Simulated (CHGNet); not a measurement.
# Rutile ZnF2

All values below come from the machine-learned potential CHGNet 0.3.0 (trained on PBE and PBE+U data).

Cell (relaxed at this level):

```yaml
crystal:
  lattice:
    - [4.81387, 0.00000, 0.00000]
    - [0.00000, 4.81387, 0.00000]
    - [0.00000, 0.00000, 3.16804]
  atoms:
    - { symbol: Zn, position: [0.00000, 0.00000, 0.00000] }
    - { symbol: Zn, position: [0.50000, 0.50000, 0.50000] }
    - { symbol: F, position: [0.30435, 0.30435, 0.00000] }
    - { symbol: F, position: [0.80435, 0.19565, 0.50000] }
    - { symbol: F, position: [0.19565, 0.80435, 0.50000] }
    - { symbol: F, position: [0.69565, 0.69565, 0.00000] }
```

For rutile ZnF2, the equilibrium lattice constant a is 4.814 Å and the c axis length is 3.168 Å.

Measured, for comparison: lattice constant a 4.704 Å, lattice parameter c 3.134 Å (room temperature, not corrected to a static lattice; as tabulated in Kurzydłowski et al. (2020), arXiv:1912.01850). Computed (rounded) less measured: lattice constant a +2.3 %, lattice parameter c +1.1 %.

A machine-learned potential is trained on density-functional data: it inherits that level's misses and adds fitting errors of its own.

Note: this model's volume lies 6 % above that of the starting cell (a measured, published or database cell).
